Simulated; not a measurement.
Start from PtS2 in the CdI2 type structure (space group P-3m1, No. 164; a = 3.560 Å, c = 4.382 Å; layered; relaxed with 0.1 eV smearing). Axes: x lies along a and z along c of the hexagonal cell.

Method: PBEsol-D3(BJ), no SOC.

Before the change:

The band gap comes out as zero. The shortest interatomic distance is 2.374 Å.

It is then changed as follows: uniaxial strain ε_zz = +2.00 %, all other strain components held at zero; the atoms relax in the strained cell.

### Question
Predict the new band gap.

### Answer
The band gap stays zero.

### Question
How does this affect the shortest interatomic distance?

### Answer
The shortest interatomic distance goes up by 0.003 Å, from 2.374 Å to 2.377 Å.

### Question
Predict the new energy relative to the base.

### Answer
The energy increases by 1.5 meV/atom.

With Pt present, leaving out spin-orbit coupling can change the band edges. Stability against distortions was not tested. The final runs are not spin-polarised. PBEsol-D3(BJ) pulls the layers too close together here: the relaxed c is far shorter than the measured one. The zero gap and the response to strain belong to this compressed structure; real bulk PtS2 is a semiconductor.
